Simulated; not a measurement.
Starting structure for a constructed model of the (110) surface of bcc Nb, a layer of Os in place of the third plane (bottom of the slab: a bare face, its two planes held).

```
CELL_PARAMETERS angstrom
      2.86732     0.00000     0.00000
     -0.95577     2.70334     0.00000
      0.00000     0.00000    27.50000
ATOMIC_POSITIONS crystal
  Nb 0.50000 0.50000 0.29153
  Nb 0.00000 0.00000 0.37666
  Nb 0.50000 0.50000 0.46180
  Os 0.00000 0.00000 0.54257
  Nb 0.50000 0.50000 0.62334
  Nb 0.00000 0.00000 0.70847
```

Computed with PBE (plane waves to 420 eV, PAW).

Model: 6-atom slab, 11.5 Å thick at the start, 14x14x1 mesh, Fermi-Dirac 0.1 eV, dipole correction, 2 atoms held, the rest relaxed; start symmetry kept, larger cells not searched; no spin, no spin-orbit, no U. Held atoms (counted from 1): 1, 2.

Which atoms move most when this structure relaxes, how far, and what energy is gained?

the energy falls by 0.083 eV. In PBE it is, or lies within 0.01 eV a 1x1 cell of, the lowest of the 2 structures of its composition computed so far; larger cells were not tried. Moves over a fifth of the largest (Å, atoms counted from 1):

| atom | Δx | Δy | Δz |
|---|---|---|---|
| Nb6 | 0.00 | 0.00 | -0.27 |
| Nb5 | 0.00 | 0.00 | -0.18 |
| Os4 | 0.00 | 0.00 | -0.11 |

Path of the relaxation:

| step | E − E_final (eV) | largest force component (eV/Å) |
|---|---|---|
| 1 | 0.083 | 0.637 |
| 2 | 0.043 | 0.695 |
| 3 | 0.003 | 0.133 |
| 4 | 0.001 | 0.123 |
| 5 | 0.000 | 0.016 |
| 6 | 0.000 | 0.015 |
